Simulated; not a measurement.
We look at the formation energy of Sr3LaTi3AlO12 (P4mm) from the elements. Reaction: La (P6₃/mmc) + Al (fcc) + 3 Ti (hcp) + 3 Sr (fcc) + 6 O2 (gas) → Sr3LaTi3AlO12 (P4mm). The sign is products less reactants. The value is per atom of the solid.

Sr3LaTi3AlO12 (P4mm), 20 atoms in the cell; this is a structure built by hand that this text hasn't matched to a measured one; spin state with PBE: run without spin, k-point mesh 9×9×3 on the run's own vectors.
```yaml
crystal:
  lattice:
    - [3.90803, 0.00000, 0.00000]
    - [0.00000, 3.90803, 0.00000]
    - [0.00000, 0.00000, 15.68256]
  atoms:
    - { symbol: Sr, position: [0.00000, 0.00000, 0.99725] }
    - { symbol: O, position: [0.50000, 0.50000, 0.00197] }
    - { symbol: Ti, position: [0.50000, 0.50000, 0.12163] }
    - { symbol: O, position: [0.50000, 0.00000, 0.12939] }
    - { symbol: O, position: [0.00000, 0.50000, 0.12939] }
    - { symbol: Sr, position: [0.00000, 0.00000, 0.24985] }
    - { symbol: O, position: [0.50000, 0.50000, 0.25634] }
    - { symbol: Ti, position: [0.50000, 0.50000, 0.37611] }
    - { symbol: O, position: [0.50000, 0.00000, 0.38327] }
    - { symbol: O, position: [0.00000, 0.50000, 0.38327] }
    - { symbol: Sr, position: [0.00000, 0.00000, 0.50256] }
    - { symbol: O, position: [0.50000, 0.50000, 0.51050] }
    - { symbol: Ti, position: [0.50000, 0.50000, 0.63171] }
    - { symbol: O, position: [0.50000, 0.00000, 0.63863] }
    - { symbol: O, position: [0.00000, 0.50000, 0.63863] }
    - { symbol: La, position: [0.00000, 0.00000, 0.76462] }
    - { symbol: O, position: [0.50000, 0.50000, 0.75887] }
    - { symbol: Al, position: [0.50000, 0.50000, 0.87987] }
    - { symbol: O, position: [0.50000, 0.00000, 0.87591] }
    - { symbol: O, position: [0.00000, 0.50000, 0.87591] }
```

La (P6₃/mmc), 4 atoms in the cell, k-point mesh 18×18×6 on the run's own vectors. Conventional cell: a = b = 3.7694 Å, c = 12.1134 Å, α = β = 90.00°, γ = 120.00°.

Al (fcc, Fm-3m), 1 atom in the cell, k-point mesh 26×26×26 on the run's own vectors. Conventional cell: a = 4.0416 Å, b = 4.0416 Å, c = 4.0416 Å, α = 90.00°, β = 90.00°, γ = 90.00°.

Ti (hcp, P6₃/mmc), 2 atoms in the cell; spin state with PBE: run without spin, k-point mesh 24×24×14 on the run's own vectors. Conventional cell: a = b = 2.940 Å, c = 4.654 Å, α = β = 90.00°, γ = 120.00°.

Sr (fcc, Fm-3m), 1 atom in the cell, k-point mesh 18×18×18 on the run's own vectors. Conventional cell: a = b = c = 6.039 Å, α = β = γ = 90.00°.

An isolated O2 molecule (triplet) in a box of 11 × 11 × 13 Å.

Plane-wave PAW calculations with the program, its default PAW set, cutoff 420 eV, 500 eV for r2SCAN. The structures are at rest with PBE; other levels are single points on them. HSE06 runs on coarser k-point meshes, mended by the PBE difference between the two meshes. Some cells are metallic or hold partly filled levels, where a hybrid on a coarse mesh is less sure. Neutral cells; Fermi-Dirac smearing of at most 0.10 eV in the solids, energies taken to zero width. The lattices are those relaxed with PBE, so at other levels the solids can be strained, which adds to the spread. Larger cells are relaxed from a start prepared with the learned potential CHGNet, on a coarser mesh till forces fall under 0.03 eV/Å, which some starts already meet. A dispersion term (D3(BJ), or D4 for r2SCAN) was computed beside these levels and is taken off wherever the name lacks it. Nuclei at rest; no vibrational terms. The structures are the rest points that the relaxations reached, not proven lowest. Spin-orbit coupling is left out.

Question: What value does r2SCAN give?

Answer: -3.49 eV/atom, for La (P6₃/mmc) + Al (fcc) + 3 Ti (hcp) + 3 Sr (fcc) + 6 O2 (gas) → Sr3LaTi3AlO12 (P4mm).

Question: What do the other levels give, and how wide is the spread?

Answer: 
```csv
Functional,value (eV/atom),less r2SCAN
HSE06,-3.32,0.17
```

The levels shown span 0.17 eV/atom, from r2SCAN (-3.49) to HSE06 (-3.32).
